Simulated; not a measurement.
**HfO2, response to strain**

Take HfO2 in the fluorite structure (space group Fm-3m, No. 225) as the base.

```yaml
crystal:
  lattice:
    - [0.00000, 2.50052, 2.50052]
    - [2.50052, 0.00000, 2.50052]
    - [2.50052, 2.50052, 0.00000]
  atoms:
    - { symbol: Hf, position: [0.00000, 0.00000, 0.00000] }
    - { symbol: O, position: [0.25000, 0.25000, 0.25000] }
    - { symbol: O, position: [0.75000, 0.75000, 0.75000] }
```

Cartesian axes are those of the cell as printed.

Strains are applied to the cell and any free atomic positions relax; under biaxial strain the out-of-plane vector relaxes too.

Computed with DFT with LDA, PAW potentials and a 420 eV plane-wave cutoff, spin-orbit coupling left out.

Q: Only one of these has a direct gap. Which?
(A) biaxial strain +3.00 %, plane normal [001], relaxed out of plane
(B) biaxial strain +2.50 %, plane normal [001], relaxed out of plane
(C) biaxial strain +1.00 %, plane normal [001], relaxed out of plane
(D) biaxial strain +1.50 %, plane normal [001], relaxed out of plane
(E) biaxial strain −1.50 %, plane normal [001], relaxed out of plane

A: C, biaxial strain +1.00 %, plane normal [001], relaxed out of plane. Computed: biaxial strain −1.50 %, plane normal [001], relaxed out of plane: indirect, X → Γ; biaxial strain +2.50 %, plane normal [001], relaxed out of plane: indirect, M → Γ; biaxial strain +3.00 %, plane normal [001], relaxed out of plane: indirect, M → Γ; biaxial strain +1.50 %, plane normal [001], relaxed out of plane: indirect, M → X; biaxial strain +1.00 %, plane normal [001], relaxed out of plane: direct at M

With Hf present, leaving out spin-orbit coupling can change the band edges. No phonon test of stability was made. This is not the structure that HfO2 has at room temperature and ambient pressure. k-point labels follow each cell's own Brillouin zone.
